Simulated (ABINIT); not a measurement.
## One base run on HfSeS (P3m1, 3 atoms in the cell) and variants with one or two settings moved

```
CELL_PARAMETERS angstrom
      3.73166     0.00000     0.00000
     -1.86583     3.23171     0.00000
      0.00000     0.00000     6.33343
ATOMIC_POSITIONS crystal
  Hf 0.00000 0.00000 0.98812
  Se 0.33333 0.66667 0.24248
  S  0.66667 0.33333 0.76939
```

Base run A: ABINIT 10.0.3 with LDA (PW92), PAW (JTH v2.0 LDA PAW), self-consistent single point.

Its settings: pseudos = [Hf.LDA_PW-JTH.xml, Se.LDA_PW-JTH.xml, S.LDA_PW-JTH.xml]; ecut = 21 Ha; pawecutdg = 42 Ha; pawxcdev = 0; occopt = 1; ngkpt = 7 7 4; nshiftk = 1; shiftk = 0 0 0; potentials = JTH v2.0 LDA PAW; nband = 14; kptopt = 1; nstep = 60; toldfe = 1e-09 Ha; diemac = 9.

The starting cell comes from a database of computed structures (which also holds hypothetical and non-ambient phases and stackings), without a prior relaxation at this level. Its lattice was rescaled by a random factor within 2.5 % of one. Spin-orbit coupling is off. In the base run, with a pressure of about -6 GPa the cell is away from its equilibrium volume at this level.

ΔF is the free energy per atom less that of run A. 

Run A gave: pressure (GPa) -5.84; largest force (eV/Å) 0.529.

Runs:
- B: nband: 14 → 12
- C: lattice scaled by 0.985
- D: toldfe: 1e-09 Ha → 3.7e-12 Ha
- E: pawecutdg: 42 Ha → 21 Ha
- F: wfoptalg: default → 0
- G: diemac: 9 → 1e+06
- H: iscf: default → 3
- I: nnsclo: default → 3

**Question.** What does run E change against A?

**Answer.** The free energy is nearly the same (within 1 meV/atom), the pressure moves little (-5.84 to -5.80 GPa), the largest force goes from 0.529 to 0.540 eV/Å and the gap on the mesh stays at 0.731 eV.

**Question.** What does run C change against A?

**Answer.** The free energy falls by 28.5 meV/atom, the pressure goes from -5.84 to -2.31 GPa, the largest force goes from 0.529 to 0.072 eV/Å and the gap on the mesh goes from 0.731 to 0.657 eV.

```
run  ΔF (meV/atom)  pressure (GPa)  largest force (eV/Å)
---  -------------  --------------  --------------------
A             0.00           -5.84                 0.529
B             0.00           -5.84                 0.529
C            -28.5           -2.31                 0.072
D             0.00           -5.84                 0.529
E            -0.09           -5.80                 0.540
F             0.00           -5.84                 0.529
G             0.00           -5.84                 0.529
H             0.00           -5.84                 0.529
I             0.00           -5.84                 0.529
```
